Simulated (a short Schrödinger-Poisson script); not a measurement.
Structure: symmetric double-gate stack, SiO2 on p-type Si(100), at 300 K.

```csv
layer,material,thickness (nm),Na (cm⁻³)
1,SiO2,3.1,-
2,Si,2,1e16
3,SiO2,3.1,-
```

The device is made up for the run: typed textbook-type constants, with dimensions and the other settings drawn at random. SiO2: permittivity 3.9, conduction-band edge (eV) 3.15, gap (eV) 9, electron mass (mₑ) 0.5. Si: permittivity 11.7, conduction-band edge (eV) 0, gap (eV) 1.124, Nv at 300 K (cm⁻³) 3.1e19.

Channel valleys (confinement mass, in-plane density-of-states mass, number): Δ2 0.916, 0.19, 2; Δ4 0.19, 0.417, 4. At the gates, both at one voltage, the conduction-band edge of layer 1 lies 3.58 eV − eVg above the Fermi level of the channel. Gaps are held at their typed values at every temperature. Mesh 0.03 nm at interfaces.

From a short Schrödinger-Poisson script (our own, NumPy): 1D Poisson equation in equilibrium, electrons classical, Boltzmann, parabolic valleys, classical holes, full ionisation, no traps, pinning or gate leakage.

The same stack at other levels of the model or other numerical settings:

```csv
run,sheet density of all electrons at Vg = 1.9 V (cm⁻²),sheet density of all electrons at Vg = 0.7 V (cm⁻²),capacitance of both gates at Vg = 1.9 V (μF/cm²),gate voltage at 1e11 electrons/cm² (V),rough cost against the base
base,1.95e13,3.76e12,2.15,0.34,about 1
"electrons treated as classical, Fermi-Dirac",…,3.68e12,2.08,0.34,3
"electrons treated as quantum, Hartree",1.69e13,…,…,0.44,20
mesh six times as coarse,1.94e13,3.72e12,2.14,0.34,about 1
```

Problem. What belongs in the gaps?

Solution. 
- electrons treated as quantum, Hartree, sheet density of all electrons at Vg = 0.7 V (cm⁻²): 2.47e12
- electrons treated as quantum, Hartree, capacitance of both gates at Vg = 1.9 V (μF/cm²): 1.99
- electrons treated as classical, Fermi-Dirac, sheet density of all electrons at Vg = 1.9 V (cm⁻²): 1.90e13

The classical rows ignore confinement, and Boltzmann statistics overrate the density once the band edge passes the Fermi level.
